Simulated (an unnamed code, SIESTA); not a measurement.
A SIESTA input for a self-consistent single point of Zn₃Ag (P-6m2, 4 atoms in the cell) (DFT, GGA PBEsol, numerical atomic orbitals DZP, PseudoDojo PBEsol standard norm-conserving potentials (rewritten from UPF to PSML)):

```
# files in the folder: Zn.psml Ag.psml (PseudoDojo PBEsol standard)
SystemName  Zn3Ag
SystemLabel siesta

NumberOfAtoms                4
NumberOfSpecies              2
%block ChemicalSpeciesLabel
  1 30 Zn
  2 47 Ag
%endblock ChemicalSpeciesLabel
LatticeConstant              2.820481 Ang
%block LatticeVectors
     1.000000000    0.000000000    0.000000000
    -0.500000177    0.866025689    0.000000000
     0.000000000    0.000000000    3.006105342
%endblock LatticeVectors
AtomicCoordinatesFormat      ScaledCartesian
%block AtomicCoordinatesAndAtomicSpecies
     0.500000441    0.288674941    1.503052671  1
    -0.000000618    0.577350748    0.771967852  1
    -0.000000618    0.577350748    2.234137490  1
     0.500000441    0.288674941    0.000000000  2
%endblock AtomicCoordinatesAndAtomicSpecies

XC.functional                GGA
XC.authors                   PBEsol
PAO.BasisSize                DZP
PAO.EnergyShift              0.005 Ry
MeshCutoff                   300 Ry
%block kgrid.MonkhorstPack
   13   0   0  0.0
    0  13   0  0.0
    0   0   4  0.0
%endblock kgrid.MonkhorstPack
OccupationFunction           FD
ElectronicTemperature        580.23 K

MaxSCFIterations             150
SCF.Mixer.Method             Broyden
SCF.Mixer.Weight             0.1
SCF.Mixer.History            8
SCF.DM.Tolerance             1.0E-04
Diag.ParallelOverK           true
WriteForces                  true
Charge.Mulliken              end
```

**Question.** Give the unnamed-code input for the same structure, mesh, smearing and functional.

**Answer.** This is the input that was run; spellings and numerical settings could be chosen otherwise.

Unnamed-code input:
```yaml
# Zn3Ag
crystal:
  lattice:
    - [2.820481, 0.000000, 0.000000]
    - [-1.410241, 2.442609, 0.000000]
    - [0.000000, 0.000000, 8.478663]
  atoms:
    - { symbol: Zn, position: [0.666667, 0.333333, 0.500000] }
    - { symbol: Zn, position: [0.333333, 0.666667, 0.256800] }
    - { symbol: Zn, position: [0.333333, 0.666667, 0.743200] }
    - { symbol: Ag, position: [0.666667, 0.333333, 0.000000] }
kpoints:
  mp_grid: { grid: [13, 13, 4] }
hamiltonian:
  xc: pbesol
  pseudopotentials: { paw: { folder: ./paw }, kind: paw }
scf:
  occupations: { method: fermi_dirac, width: 0.05 eV }
output:
  forces: true
  eigenvalues: true
  stress: true
```

Basis, cutoffs, solver keys and any potentials are the target program's own. This input uses DFT, PBEsol, plane waves, PAW files made with PBE.

The starting cell comes from a database of computed structures (which also holds hypothetical and non-ambient phases and stackings), without a prior relaxation at this level. Its lattice was rescaled by a random factor within 2.5 % of one. For this run, on top of that: lattice scaled by 0.98.
